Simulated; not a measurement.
A bare Ru wire along [0001], 31 atoms a period, relaxed period 4.212 Å, atoms relaxed at each strain.

```json
[
 {"strain": "-0.015", "energy (meV a period)": "+116.4", "axial force (nN)": "-5.96"},
 {"strain": "+0.015", "energy (meV a period)": "+112.2", "axial force (nN)": "+5.65"}
]
```

Computed with PBE (plane waves to 420 eV, PAW). Mesh 1×1×14. No spin polarisation, so a magnetic state wasn't tested. Isolated but for its images some 11 Å away. An idealised model, cut from the bulk lattice. It keeps the symmetry and period of its start, so it need not be a minimum against all distortions. Buckling under compression is shut out by symmetry and the short period. Energies are free energies at a Fermi–Dirac width of 0.05 eV, from the unstrained cell.

Largest distance between nuclei across the axis 10.4 Å.

Q: Work out the axial stiffness dF/dε in two ways, and what it means for a modulus.

A: From the forces: (+5.65 − (-5.96))/0.030 = 387 nN. From the energies: (E₊ + E₋)/(ε² c) = 0.2286 eV/(0.015² × 4.212 Å) = 241.2 eV/Å = 386 nN. The two agree to within 1 %. A modulus needs an area, which is a convention at this size: a disc as wide as the nuclei (10.4 Å) gives 456 GPa, one 2.5 Å wider 296 GPa.
